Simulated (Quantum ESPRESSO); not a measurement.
Output of a Quantum ESPRESSO run (abridged):

```
     Message from routine setup:
     using ibrav=0 with symmetry is DISCOURAGED, use correct ibrav instead
     G-vector sticks info
     --------------------
     sticks:   dense  smooth     PW     G-vecs:    dense   smooth      PW
     Sum        5461    5461   1459               266563   266563   36613

     bravais-lattice index     =            0
     lattice parameter (alat)  =      15.2621  a.u.
     unit-cell volume          =    2513.7681 (a.u.)^3
     number of atoms/cell      =           10
     number of atomic types    =            4
     number of electrons       =        94.00
     number of Kohn-Sham states=           56
     kinetic-energy cutoff     =      85.0000  Ry
     charge density cutoff     =     340.0000  Ry
     scf convergence threshold =      1.0E-09
     mixing beta               =       0.5000
     number of iterations used =            8  plain     mixing
     Exchange-correlation= PBE
                           (   1   4   3   4   0   0   0)

     crystal axes: (cart. coord. in units of alat)
               a(1) = (   0.000000   0.707107   0.707107 )
               a(2) = (   0.707107   0.000000   0.707107 )
               a(3) = (   0.707107   0.707107   0.000000 )

     reciprocal axes: (cart. coord. in units 2 pi/alat)
               b(1) = ( -0.707107  0.707107  0.707107 )
               b(2) = (  0.707107 -0.707107  0.707107 )
               b(3) = (  0.707107  0.707107 -0.707107 )

     ./Cs.upf
     Pseudo is Norm-conserving + core correction, Zval =  9.0
     Using radial grid of 2414 points,  8 beta functions with:

     ./Ag.upf
     Pseudo is Norm-conserving + core correction, Zval = 19.0
     Using radial grid of 1538 points,  6 beta functions with:

     ./Bi.upf
     Pseudo is Norm-conserving + core correction, Zval = 15.0
     Using radial grid of 1484 points,  8 beta functions with:

     ./Br.upf
     Pseudo is Norm-conserving + core correction, Zval =  7.0
     Using radial grid of 1098 points,  6 beta functions with:

     atomic species   valence    mass     pseudopotential
     Cs                9.00   132.90550     Cs( 1.00)
     Ag               19.00   107.86820     Ag( 1.00)
     Bi               15.00   208.98040     Bi( 1.00)
     Br                7.00    79.90400     Br( 1.00)

     48 Sym. Ops., with inversion, found

   Cartesian axes

     site n.     atom                  positions (alat units)
         1        Cs     tau(   1) = (   1.0606602   1.0606602   1.0606602  )
         2        Cs     tau(   2) = (   0.3535534   0.3535534   0.3535534  )
         3        Ag     tau(   3) = (   0.7071068   0.7071068   0.7071068  )
         4        Bi     tau(   4) = (   0.0000000   0.0000000   0.0000000  )
         5        Br     tau(   5) = (   0.3546989   0.7071068   0.7071068  )
         6        Br     tau(   6) = (   1.0595147   0.7071068   0.7071068  )
         7        Br     tau(   7) = (   0.7071068   0.3546989   0.7071068  )
         8        Br     tau(   8) = (   0.7071068   1.0595147   0.7071068  )
         9        Br     tau(   9) = (   0.7071068   0.7071068   0.3546989  )
        10        Br     tau(  10) = (   0.7071068   0.7071068   1.0595147  )

     number of k points=     3  Gaussian smearing, width (Ry)=  0.0015
                       cart. coord. in units 2pi/alat
        k(    1) = (   0.0000000   0.0000000   0.0000000), wk =   0.2500000
        k(    2) = (  -0.3535534  -0.3535534   0.3535534), wk =   1.0000000
        k(    3) = (  -0.7071068   0.0000000   0.0000000), wk =   0.7500000

     Dense  grid:   266563 G-vectors     FFT dimensions: (  90,  90,  90)

     Initial potential from superposition of free atoms

     starting charge      93.9223, renormalised to      94.0000

     Self-consistent Calculation

     iteration #  1     ecut=    85.00 Ry     beta= 0.50
     Davidson diagonalization with overlap
     ethr =  1.00E-02,  avg # of iterations =  5.0

     Threshold (ethr) on eigenvalues was too large:
     Diagonalizing with lowered threshold

     Davidson diagonalization with overlap
     ethr =  3.82E-04,  avg # of iterations =  2.7

     total energy              =    -756.67259503 Ry
     estimated scf accuracy    <       0.35315779 Ry

     iteration #  2     ecut=    85.00 Ry     beta= 0.50
     Davidson diagonalization with overlap
     ethr =  3.76E-04,  avg # of iterations =  3.7

     total energy              =    -756.75754233 Ry
     estimated scf accuracy    <       0.06040123 Ry

     iteration #  3     ecut=    85.00 Ry     beta= 0.50
     Davidson diagonalization with overlap
     ethr =  6.43E-05,  avg # of iterations = 10.7

     total energy              =    -756.77051042 Ry
     estimated scf accuracy    <       0.01072680 Ry

   [... 5 blocks of this kind left out ...]

     iteration #  9     ecut=    85.00 Ry     beta= 0.50
     Davidson diagonalization with overlap
     ethr =  6.18E-11,  avg # of iterations =  5.0

     total energy              =    -756.77316013 Ry
     estimated scf accuracy    <       0.00000002 Ry

     iteration # 10     ecut=    85.00 Ry     beta= 0.50
     Davidson diagonalization with overlap
     ethr =  2.29E-11,  avg # of iterations =  2.0

     End of self-consistent calculation

          k = 0.0000 0.0000 0.0000 ( 33319 PWs)   bands (ev):

   -86.3133 -49.8324 -49.8324 -49.8324 -19.2186 -19.2186 -19.1938 -19.1938
   -19.1938 -16.8498 -16.8452 -10.6814 -10.1014 -10.1014 -10.1014  -9.9205
    -9.9205  -6.4887  -3.7147  -3.7147  -3.7147  -3.6632  -3.6632  -3.6632
    -0.1412  -0.1412  -0.1412   0.3233   0.3233   0.7964   0.7964   0.7964
     1.0121   1.9370   1.9370   1.9370   2.2328   2.2328   2.2328   2.3977
     2.3977   2.3977   2.7931   2.7931   2.7931   3.2368   3.2368   6.1444
     6.1444   6.1444   7.5090   8.5682   8.5682   8.7606   9.1365   9.4190

          k =-0.3536-0.3536 0.3536 ( 33336 PWs)   bands (ev):

   -86.3133 -49.8324 -49.8324 -49.8324 -19.2187 -19.2187 -19.1938 -19.1938
   -19.1938 -16.8473 -16.8473 -10.5853 -10.2434 -10.0644 -10.0644  -9.9622
    -9.9622  -6.3926  -3.6734  -3.6734  -3.6721  -3.6721  -3.6340  -3.6335
    -0.7459  -0.3675  -0.3675   0.8247   0.8740   0.8740   1.2995   1.2995
     1.3125   1.7014   1.7014   1.7725   1.7725   2.0003   2.2295   2.2295
     2.4797   2.5095   2.5095   2.5129   2.5421   2.7255   2.7255   5.1184
     7.3916   7.3916   8.8440   9.0127   9.4011   9.4015   9.5942   9.8208

          k =-0.7071 0.0000 0.0000 ( 33300 PWs)   bands (ev):

   -86.3133 -49.8324 -49.8324 -49.8324 -19.2187 -19.2186 -19.1938 -19.1938
   -19.1938 -16.8480 -16.8464 -10.5763 -10.1077 -10.1077 -10.1056 -10.0819
    -9.9178  -6.3863  -3.6733  -3.6733  -3.6431  -3.6431  -3.6394  -3.6276
    -0.0613  -0.0613   0.0786   0.2749   0.3206   0.6554   0.6709   0.9257
     0.9257   1.6023   1.8035   1.9585   1.9585   1.9606   1.9606   2.0742
     2.2579   2.2579   2.4572   2.4572   2.7784   3.2318   3.8238   6.5892
     6.5892   6.9170   8.0981   9.1533   9.7220   9.7615   9.9076  10.2303

     the Fermi energy is     4.3714 ev

!    total energy              =    -756.77316014 Ry
     estimated scf accuracy    <          1.9E-10 Ry
     smearing contrib. (-TS)   =      -0.00000000 Ry
     internal energy E=F+TS    =    -756.77316014 Ry

     The total energy is F=E-TS. E is the sum of the following terms:
     one-electron contribution =    -413.05753888 Ry
     hartree contribution      =     239.01593621 Ry
     xc contribution           =    -179.03613765 Ry
     ewald contribution        =    -403.69541982 Ry

     convergence has been achieved in  10 iterations

     Forces acting on atoms (cartesian axes, Ry/au):

     atom    1 type  1   force =     0.00000000    0.00000000    0.00000000
     atom    2 type  1   force =     0.00000000    0.00000000    0.00000000
     atom    3 type  2   force =     0.00000000    0.00000000    0.00000000
     atom    4 type  3   force =     0.00000000    0.00000000    0.00000000
     atom    5 type  4   force =     0.00117670   -0.00000000    0.00000000
     atom    6 type  4   force =    -0.00117670   -0.00000000    0.00000000
     atom    7 type  4   force =    -0.00000000    0.00117670    0.00000000
     atom    8 type  4   force =     0.00000000   -0.00117670    0.00000000
     atom    9 type  4   force =    -0.00000000    0.00000000    0.00117670
     atom   10 type  4   force =     0.00000000    0.00000000   -0.00117670

     Total force =     0.002882     Total SCF correction =     0.000004

          total   stress  (Ry/bohr**3)                   (kbar)     P=        5.90
   0.00004009  -0.00000000  -0.00000000            5.90       -0.00       -0.00
  -0.00000000   0.00004009  -0.00000000           -0.00        5.90       -0.00
  -0.00000000  -0.00000000   0.00004009           -0.00       -0.00        5.90

   JOB DONE.
```

### Question
Reconstruct the input of this run.

### Answer
Other spellings and defaults could give the same log, and not every line can be read from it. The input that was run (DFT, PBE, plane waves, PseudoDojo standard norm-conserving (PBE) pseudopotentials):

```fortran
&CONTROL
   calculation = 'scf'
   prefix = 'pwscf'
   outdir = './out'
   pseudo_dir = './'
   tprnfor = .true.
   tstress = .true.
/
&SYSTEM
   ibrav = 0
   nat = 10
   ntyp = 4
   ecutwfc = 85
   occupations = 'smearing'
   smearing = 'gauss'
   degauss = 0.00147
/
&ELECTRONS
   conv_thr = 1.0d-9
   mixing_beta = 0.5
/
ATOMIC_SPECIES
Cs   132.9055  Cs.upf
Ag   107.8682  Ag.upf
Bi   208.9804  Bi.upf
Br    79.9040  Br.upf
CELL_PARAMETERS {angstrom}
   0.00000000     5.71083400     5.71083400
   5.71083400     0.00000000     5.71083400
   5.71083400     5.71083400     0.00000000
ATOMIC_POSITIONS {angstrom}
Cs    8.56625100    8.56625100    8.56625100
Cs    2.85541700    2.85541700    2.85541700
Ag    5.71083400    5.71083400    5.71083400
Bi    0.00000000    0.00000000    0.00000000
Br    2.86466855    5.71083400    5.71083400
Br    8.55699945    5.71083400    5.71083400
Br    5.71083400    2.86466855    5.71083400
Br    5.71083400    8.55699945    5.71083400
Br    5.71083400    5.71083400    2.86466855
Br    5.71083400    5.71083400    8.55699945
K_POINTS {automatic}
2 2 2  0 0 0
```

The starting cell comes from a database of computed structures (which also holds hypothetical and non-ambient phases and stackings), without a prior relaxation at this level. Its lattice was rescaled by a random factor within 2.5 % of one.
